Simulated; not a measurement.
A 64-atom cell of In on the Ca site in rock-salt CaO, charge +1, off equilibrium (a step of a relaxation). All values below come from PBE, PAW (plane waves to 420 eV). 2×2×2 shifted k-points, no spin polarisation. The relaxation began from host sites, with small random moves.

```
64
Lattice="9.662 0.000 0.000 0.000 9.662 0.000 0.000 0.000 9.662" Properties=species:S:1:pos:R:3 pbc="T T T"
In     0.027    -0.011     0.048
Ca     0.023     2.510     2.481
Ca     2.398    -0.057     2.419
Ca     2.451     2.445    -0.004
O     -0.079     0.068     2.338
O     -0.005     2.275     0.032
O      2.307     0.024    -0.004
O      2.417     2.338     2.416
Ca     0.031    -0.025     4.830
Ca     0.040     2.469     7.212
Ca     2.434     0.033     7.210
Ca     2.420     2.424     4.852
O     -0.007    -0.003     7.388
O     -0.015     2.376     4.864
O      2.407     0.000     4.832
O      2.397     2.434     7.272
Ca     0.004     4.891     0.007
Ca     0.006     7.278     2.390
Ca     2.420     4.789     2.426
Ca     2.457     7.225     0.051
O     -0.015     4.882     2.397
O      0.021     7.361    -0.069
O      2.384     4.849    -0.002
O      2.407     7.199     2.433
Ca    -0.008     4.827     4.839
Ca     0.010     7.220     7.157
Ca     2.412     4.861     7.226
Ca     2.417     7.234     4.836
O     -0.019     4.823     7.273
O     -0.019     7.260     4.776
O      2.394     4.828     4.830
O      2.426     7.308     7.297
Ca     4.805    -0.006     0.018
Ca     4.850     2.425     2.401
Ca     7.164    -0.015     2.418
Ca     7.187     2.422     0.027
O      4.783     0.005     2.409
O      4.848     2.387    -0.012
O      7.398    -0.062    -0.033
O      7.305     2.397     2.418
Ca     4.832    -0.011     4.829
Ca     4.800     2.438     7.240
Ca     7.164    -0.052     7.181
Ca     7.213     2.445     4.832
O      4.826     0.007     7.272
O      4.831     2.406     4.824
O      7.282     0.021     4.815
O      7.299     2.334     7.287
Ca     4.827     4.825     0.014
Ca     4.820     7.239     2.420
Ca     7.224     4.838     2.431
Ca     7.235     7.194     0.018
O      4.827     4.822     2.421
O      4.847     7.258     0.000
O      7.281     4.762    -0.003
O      7.261     7.261     2.425
Ca     4.820     4.836     4.844
Ca     4.867     7.240     7.250
Ca     7.217     4.816     7.243
Ca     7.219     7.237     4.842
O      4.824     4.834     7.258
O      4.826     7.254     4.841
O      7.247     4.831     4.837
O      7.302     7.231     7.273
```

Task: Which atoms (counted from 1) feel the largest forces, and how much energy is released by the end of this relaxation?

Result: 
```json
[
 {"atom": "Ca43", "Fx": "1.01", "Fy": "0.58", "Fz": "0.68", "size (eV/Å)": "1.35"},
 {"atom": "Ca10", "Fx": "-0.66", "Fy": "-0.73", "Fz": "0.64", "size (eV/Å)": "1.17"},
 {"atom": "Ca36", "Fx": "1.01", "Fy": "-0.46", "Fz": "-0.39", "size (eV/Å)": "1.17"},
 {"atom": "Ca2", "Fx": "-0.33", "Fy": "-0.84", "Fz": "-0.57", "size (eV/Å)": "1.07"},
 {"atom": "In1", "Fx": "-0.56", "Fy": "0.48", "Fz": "-0.73", "size (eV/Å)": "1.04"},
 {"atom": "Ca26", "Fx": "-0.05", "Fy": "0.50", "Fz": "0.79", "size (eV/Å)": "0.94"}
]
```
Relaxation lowers the energy by 0.76 eV.
